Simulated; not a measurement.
Pressure series in MgTe

Consider MgTe in the wurtzite structure (space group P6_3mc, No. 186; a = 4.608 Å, c = 7.501 Å).

Cell and atoms are relaxed at each pressure.

Levels (PAW): PBE (420 eV, no spin-orbit coupling); HSE06 (420 eV, spin-orbit coupling left out); PBE+SOC (420 eV, spin-orbit coupling included).

Band gaps by level, all at the geometries relaxed with PBE:

| case | PBE | HSE06 | PBE+SOC |
|---|---|---|---|
| base | 2.37 eV | 3.22 eV | 2.11 eV |
| P = −2 GPa | 2.08 eV | 2.90 eV | 1.82 eV |
| P = 0.3 GPa | 2.41 eV | 3.26 eV | 2.15 eV |
| P = 0.7 GPa | 2.46 eV | 3.31 eV | 2.20 eV |
| P = 1.5 GPa | 2.55 eV | 3.42 eV | (withheld) |
| P = 3 GPa | 2.72 eV | 3.59 eV | 2.45 eV |
| P = 5 GPa | 2.91 eV | 3.80 eV | (withheld) |
| P = 7.5 GPa | 3.09 eV | 3.87 eV | 2.82 eV |

What belongs in the blanks?


- P = 1.5 GPa, PBE+SOC: 2.29 eV
- P = 5 GPa, PBE+SOC: 2.64 eV

The other levels were not relaxed again; they use the same geometry. The hybrid gap comes from the SCF mesh plus the semilocal run's edge points and a few special points and is an upper bound. The spin-orbit shifts are approximate. Spin-orbit coupling is missing from the scalar runs, and it is large for Te. No symmetry-breaking start was tried, so stability is untested.
